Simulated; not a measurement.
## LiF: biaxial strain +0.83 %, plane normal [111], relaxed out of plane

The parent structure is LiF in the rock salt structure (space group Fm-3m, No. 225; a = 4.008 Å). Axes: x, y, z lie along the cube axes.

Now apply this change: biaxial strain +0.83 %, plane normal [111], relaxed out of plane (Cartesian); in-plane vectors clamped, the third vector and the atoms free.

The values are results of PBEsol (PAW, spin-orbit coupling left out), not measurements. Γ-centred 14×14×14 mesh, Fermi–Dirac width 0.05 eV.

```csv
quantity,base,changed,shift
volume per atom,8.05 Å³,8.15 Å³,+0.107 Å³
space group,Fm-3m (No. 225),R-3m (No. 166),–
shortest interatomic distance,200.4 pm,201.3 pm,+0.9 pm
energy relative to the base (free energy F),0 meV/atom,+0.6 meV/atom,+0.6 meV/atom
"pressure (mean of the normal stresses, compression positive)",-0.01 GPa,-0.93 GPa,-0.92 GPa
band gap,9.05 eV,8.89 eV,-0.16 eV
gap character,direct at Γ,direct at Γ,–
electron mass,0.88 mₑ (at Γ),0.88 mₑ (at Γ),–
"valence-band top at Γ (three highest levels, from the VBM)",–,"0.00, -0.06, -0.06 eV",–
out-of-plane strain,–,-0.34 %,–
ratio −ε⊥/ε∥,–,0.41,–
mean in-plane stress (compression positive),–,-1.4 GPa,–
```

Final structure (turned so that z lies along the plane normal):

```
CELL_PARAMETERS angstrom
      2.85750     0.00000     0.00000
      1.42875     2.47467     0.00000
      1.42875    -0.82489     2.30612
ATOMIC_POSITIONS crystal
  Li 0.00000 0.00000 0.00000
  F  0.00000 0.50000 0.50000
```

Masses are band curvatures over ±0.01 Å⁻¹ around the edge. No phonon test of stability was made. Labels are those of the standard path for the cell's own space group.
